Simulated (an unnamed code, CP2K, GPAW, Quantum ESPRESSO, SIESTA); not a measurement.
SrC2 (P1, 3 atoms in the cell) computed with different codes at matched settings

Self-consistent single point, at a second geometry (atoms moved at random). First geometry:

```xyz
3
Lattice="2.5173 1.4534 2.3067 -2.5173 1.4534 2.3067 0.0000 -2.9068 2.3067" Properties=species:S:1:pos:R:3 pbc="T T T"
Sr     0.0000     0.0000     0.0000
C      0.0000     0.0000     4.0935
C      0.0000     0.0000     2.8264
```

Second geometry:
```
SrC2
1.0
    2.51733     1.45338     2.30666
   -2.51733     1.45338     2.30666
    0.00000    -2.90676     2.30666
Sr C
1 2
Direct
  0.99522   0.99333   0.99744
  0.59125   0.58271   0.57827
  0.41353   0.42397   0.42429
```

Shared settings, as the unnamed code writes them: kpoints.mp_grid.grid = 9 9 9; scf.occupations.method = fixed. Potentials and cutoffs stand in the table.

```json
[
 {"code": "SIESTA", "model": "LDA PW92, numerical atomic orbitals TZP, PseudoDojo LDA standard norm-conserving potentials (rewritten from UPF to PSML)", "ΔF from the first geometry (meV/atom)": "405.9", "pressure (GPa)": "17.32", "largest force (eV/Å)": "18.693", "gap on the mesh (eV)": "2.983", "cutoff": "grid 400 Ry"},
 {"code": "CP2K", "model": "LDA (Pade form), GPW, DZVP-MOLOPT-SR-GTH basis, GTH-PADE potentials (GTH_POTENTIALS)", "ΔF from the first geometry (meV/atom)": "272.0", "pressure (GPa)": "9.60", "largest force (eV/Å)": "14.259", "gap on the mesh (eV)": "1.286", "cutoff": "grid 500 Ry"},
 {"code": "unnamed code", "model": "LDA (PW92), PAW files made with PBE", "ΔF from the first geometry (meV/atom)": "261.0", "pressure (GPa)": "10.08", "largest force (eV/Å)": "14.005", "gap on the mesh (eV)": "1.808", "cutoff": "420 eV"},
 {"code": "Quantum ESPRESSO", "model": "LDA (PZ), GBRV 1.5 ultrasoft (LDA) pseudopotentials", "ΔF from the first geometry (meV/atom)": "278.0", "pressure (GPa)": "10.94", "largest force (eV/Å)": "14.720", "gap on the mesh (eV)": "1.799", "cutoff": "40 Ry"},
 {"code": "GPAW", "model": "LDA (Perdew-Wang 92), GPAW PAW datasets LDA (gpaw-data 1.0.1)", "ΔF from the first geometry (meV/atom)": "266.4", "pressure (GPa)": "–", "largest force (eV/Å)": "14.219", "gap on the mesh (eV)": "1.830", "cutoff": "950 eV"}
]
```

Size of the force on each atom (eV/Å): Sizes of forces hide their directions.

| code | Sr1 | C2 | C3 |
|---|---|---|---|
| SIESTA | 0.206 | 18.490 | 18.693 |
| CP2K | 0.076 | 14.182 | 14.259 |
| unnamed code | 0.092 | 13.914 | 14.005 |
| Quantum ESPRESSO | 0.091 | 14.630 | 14.720 |
| GPAW | 0.095 | 14.125 | 14.219 |

A dash marks a value that a program does not give, or that is left out as unsure.

Gaps are read on the mesh.

The spread over the programs that give each value: ΔF from the first geometry within 144.9 meV/atom; pressure within 7.72 GPa; largest force within 4.688 eV/Å; gap on the mesh within 1.697 eV.

SIESTA and CP2K use small atom-centred bases, whose incompleteness enters pressures, forces and empty levels differently from a plane-wave cutoff. SIESTA's basis here has no d orbitals on Sr, and its ΔF and largest force also lie far above those of the other programs. The unnamed code's pressure is given at a fixed set of plane waves, as the other plane-wave codes print theirs; with its correction for the finite basis it is 10.26 GPa. The pressure of GPAW is left out: its cutoff lies under the one at which its stress was checked. The same LDA comes in different parametrisations, which differ slightly. In the pressure, SIESTA (by 6.82) lies more than 1 GPa from the median of the plane-wave programs. In the gap, SIESTA (by 1.175) and CP2K (by 0.522) lie more than 0.12 eV from the median of the plane-wave programs.

The starting cell comes from a database of computed structures (which also holds hypothetical and non-ambient phases and stackings), without a prior relaxation at this level. For this run, on top of that: atoms moved at random.

Keys are those of the unnamed code.
